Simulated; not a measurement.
Consider Pt in the fcc (Cu type) structure (space group Fm-3m, No. 225; a = 3.972 Å; relaxed with 0.1 eV smearing). Axes: x, y, z lie along the cube axes.

Level of theory: PBE, no SOC.

It is then changed as follows: tensile biaxial strain of 0.50 % in the plane normal to [001], as in epitaxy on a mismatched substrate; the out-of-plane cell vector and the atoms relax.

### Question
Estimate the effect on the energy relative to the base and out-of-plane strain.

### Answer
The energy grows by 0.5 meV/atom; the out-of-plane strain is -0.71 %.

Whether these cells are dynamically stable was not tested. The final runs are not spin-polarised.
